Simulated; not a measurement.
**Stacking variants in GaSe**

The parent structure is GaSe in the beta-GaS type structure (space group P6_3/mmc, No. 194; a = 3.769 Å, c = 15.960 Å; layered, stacked along the Cartesian z axis).

Each stacking is fully relaxed; a/√3 is a third of the long diagonal of a hexagonal layer's cell, and shifts in brackets are in units of the in-plane vectors.

Levels (PAW): PBE-D3(BJ) (420 eV, no spin-orbit coupling); PBEsol-D3(BJ) (420 eV, without spin-orbit coupling).

The base cell above is that of PBE-D3(BJ); each level relaxes its own structures.

| case | band gap, PBE-D3(BJ) | band gap, PBEsol-D3(BJ) |
|---|---|---|
| one layer a cell, next layer not shifted, start P-6m2 | 1.25 eV | 1.35 eV |
| one layer a cell, next layer shifted by a/√3 one way, start R3m | 0.81 eV | (withheld) |
| two layers a cell, second shifted by a/√3 one way, start P-6m2 | 0.81 eV | (withheld) |
| two layers a cell, second turned by 180° and shifted by a/√3 one way, start P6_3/mmc | 1.25 eV | 1.35 eV |
| two layers a cell, second turned by 180° and shifted by a/√3 the other way, start P6_3/mmc | 0.74 eV | 0.72 eV |

### Question
What belongs in the blanks?

### Answer

- one layer a cell, next layer shifted by a/√3 one way, start R3m, band gap, PBEsol-D3(BJ): 0.77 eV
- two layers a cell, second shifted by a/√3 one way, start P-6m2, band gap, PBEsol-D3(BJ): 0.81 eV

The two levels differ by at most about 0.10 eV. Near ties aside, they put the cases in the same order.

Stability against distortions was not tested.
